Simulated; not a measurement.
The starting structures come from a database of crystals and need not be the phases stable at ambient conditions.

## Evanescent states of Tl$_{2}$SiHgSe$_{4}$ (I-42m, not sure to be the ambient phase, 8 atoms a cell, 26.6 Å³ an atom) along the normal of (001)

All values below come from PBEsol (plane waves, PAW).

The gap is the functional's own. No spin-orbit coupling. Mid-gap values are interpolated on the energy grid.

Energies count from the valence-band top; κ is the least over a 4×4 mesh across the current.

```csv
E (eV),κ (1/Å),where
0.03,0.166,off Γ
0.07,0.163,off Γ
0.12,0.160,off Γ
0.17,0.156,off Γ
0.23,0.153,off Γ
0.28,0.148,off Γ
0.33,0.144,off Γ
0.38,0.139,off Γ
0.42,0.133,off Γ
0.47,0.127,off Γ
0.53,0.120,off Γ
0.57,0.111,Γ
0.62,0.085,Γ
0.68,0.046,Γ
```

Q: How thick must the barrier be to attenuate the transmission by 10^6 when the electrodes' Fermi level lies at 0.07 eV, and what attenuation does that film give at 0.42 eV?

A: d = 6 ln 10 / (2 × 0.163) = 42.4 Å. At 0.42 eV it gives 6 × 0.133/0.163 = 4.9 decades.
